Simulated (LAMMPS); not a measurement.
Size series of Si (diamond structure), shape sphere: energies at 0 K of the shapes as cut and relaxed, without annealing.

Model: classical MD, pair style tersoff, file SiCGe.tersoff (SiCGe.tersoff-Si(D)-Ge); code LAMMPS.

```
atoms  energy above bulk
-----  -----------------
87         0.900 eV/atom
175        0.672 eV/atom
705                    -
1683       0.351 eV/atom
```

Caution (rows 87; 175): the potential energy dips on heating as the particle rearranges, so no melting point is read from it.
